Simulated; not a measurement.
**A sheet of graphene (4 atoms a cell), at the in-plane lattice given**

Computed with PBE with D3(BJ) dispersion (plane waves to 420 eV, PAW).

Slab: 4 atoms; k 7x13x1, smearing 0.05 eV, dipole-corrected; all atoms relaxed; cell held fixed; started from a buckled sheet, its atoms up to 0.20 Å from where they ended; spin-polarised (start moments in μB, atoms counted from 1: C2 1, C4 -1), no spin-orbit, no U. The starting moment vanished.

End structure:

```yaml
crystal:
  lattice:
    - [5.02000, 0.00000, 0.00000]
    - [-1.25500, 2.17372, 0.00000]
    - [0.00000, 0.00000, 18.50000]
  atoms:
    - { symbol: C, position: [0.00026, 0.99959, 0.44086] }
    - { symbol: C, position: [0.16677, 0.66593, 0.44086] }
    - { symbol: C, position: [0.50024, 0.99948, 0.44086] }
    - { symbol: C, position: [0.66679, 0.66588, 0.44086] }
```

```yaml
energy_released_by_relaxation: 1.95 eV
magnetic_moment_of_the_cell: 0.00 μB
cost: around 5 core-minutes (rough)
```
